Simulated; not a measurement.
Some atoms of an NVE trajectory of LiCl (rock salt), cell Li32Cl32, started from the crystal [in the run: it stayed crystalline; mean temperature 298 K (target 300 K); density 2.02 g/cm³, volume +3 % from the start crystal's]; time step 1.5 fs, velocity Verlet. Computed with r2SCAN (plane waves, PAW). On the run's last frame a denser k-mesh moved the forces by 0.004 eV/Å rms, the static pressure by -0.16 GPa and the free energy by -4 meV/atom, which is about how far such values are converged.

```tsv
atom	mass (u)	x y z (Å)	v (Å/fs)	F (eV/Å)
Cl6	35.450	2.84354 2.74532 2.46004	-0.006870 -0.003933 -0.001745	-0.5488 0.2058 0.2940
Cl23	35.450	0.14201 5.40359 2.61557	-0.001074 0.001340 0.003060	-0.1266 -0.2723 -0.1966
Li27	6.940	2.77485 5.50193 7.87868	0.003005 0.001370 -0.002453	-0.1280 0.0962 -0.3398
Li51	6.940	7.68790 5.30976 2.58859	0.001231 0.001310 -0.002748	0.2366 0.1023 -0.0086
Cl53	35.450	7.80797 5.51318 -0.04304	-0.001160 0.007083 0.000592	0.3900 -0.2830 0.1592
Cl54	35.450	7.88226 8.04641 2.53694	-0.005063 -0.002259 0.003627	0.0989 -0.0745 -0.0307
```

Give their positions one step later.

x' = x + vΔt + FΔt²/(2m), with 1 eV/(Å·u) = 0.0096485 Å/fs².
| atom | x' y' z' (Å) |
|---|---|
| Cl6 | 2.83306 2.73949 2.45751 |
| Cl23 | 0.14036 5.40552 2.62010 |
| Li27 | 2.77915 5.50413 7.87447 |
| Li51 | 7.69012 5.31188 2.58446 |
| Cl53 | 7.80634 5.52372 -0.04211 |
| Cl54 | 7.87469 8.04300 2.54237 |
